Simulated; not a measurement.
# Ge2Sb2Te5, pressure series

Take Ge2Sb2Te5 (space group P-3m1, No. 164; a = 4.2671 Å, c = 17.6209 Å) as the base.

Cell and atoms are relaxed at each pressure.

Computed with r2SCAN, spin-orbit coupling left out, earlier PAW set.

```csv
case,lattice parameter a,c/a ratio
base,4.267 Å,4.129
pressure 0.9 GPa,4.244 Å,4.071
pressure 2.1 GPa,4.215 Å,4.035
pressure 4.5 GPa,4.164 Å,4.001
pressure 9 GPa,4.077 Å,4.000
pressure 15 GPa,3.968 Å,4.057
pressure 22.5 GPa,3.844 Å,4.176
pressure 30 GPa,3.676 Å,4.484
```

A case with no gap was solved on a k-mesh chosen for an insulator, which is coarse for it. Load acts through the strain it causes; cell and atoms are relaxed under it. Whether these cells are dynamically stable was not tested. No other phases were tried under pressure. The final runs are not spin-polarised.
